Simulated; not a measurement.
Band-edge transport in monolayers: monolayer GeS under several functionals (unnamed code without spin-orbit coupling). The PBE cell:

```xyz
4
Lattice="3.6385 0.0000 0.0000 0.0000 4.5271 0.0000 0.0000 0.0000 18.6782" Properties=species:S:1:pos:R:3 pbc="T T T"
Ge     2.7289     3.9319    10.6244
Ge     0.9096     1.6683     8.0538
S      0.9096     2.2911    10.3969
S      2.7289     0.0276     8.2814
```

| Functional | cell relaxed with | band gap | electron conductivity mass | hole conductivity mass |
|---|---|---|---|---|
| PBE | PBE | 1.78 eV | 0.37 mₑ | 0.70 mₑ |
| HSE06 | PBE | (withheld) | (withheld) | (withheld) |

Problem. Given the cheaper levels, estimate the HSE06 row.

Solution. 
- HSE06, band gap: 2.48 eV
- HSE06, electron conductivity mass: 0.34 mₑ
- HSE06, hole conductivity mass: 0.53 mₑ

For the band gap, PBE gives 1.78 eV and HSE06 2.48 eV: PBE lies 28 % below.

Masses are for dilute carriers at 300 K, harmonic means over directions unless an axis is named. Spin-orbit coupling is left out.
